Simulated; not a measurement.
**Bader charge of Si (e)**

Cell A: Si (diamond, Fd-3m), 2 atoms in the cell, k-point mesh 10×10×10 on the run's own vectors. Conventional cell: a = b = c = 5.4700 Å, α = β = γ = 90.00°.

Cell B: SiO2 (quartz, P3₁21), 9 atoms in the cell, k-point mesh 12×12×6 on the run's own vectors. Conventional cell: a = b = 5.020 Å, c = 5.510 Å, α = β = 90.00°, γ = 120.00°.

All numbers come from an electronic-structure code, plane waves with PAW, the program's default PAW set, cutoff 420 eV, 500 eV for r2SCAN. The structures are at rest with PBE; other levels are single points on them. Neutral cells; Fermi-Dirac smearing of at most 0.05 eV in the solids, energies taken to zero width. The lattices are those relaxed with PBE, so at other levels the solids can be strained, which adds to the spread. The structures are the rest points that the relaxations reached, not proven lowest. A dispersion term ran beside these levels; it doesn't touch the electrons. Electrons of density maxima off the nuclei are shared among the atoms. Mean over the atoms, with the range where they differ; positive means electrons lost.

```
cell   PBE  r2SCAN
----  ----  ------
A     0.00    0.00
B     3.30       ?
```

Some entries are withheld; supply them.


- B, r2SCAN: 3.36
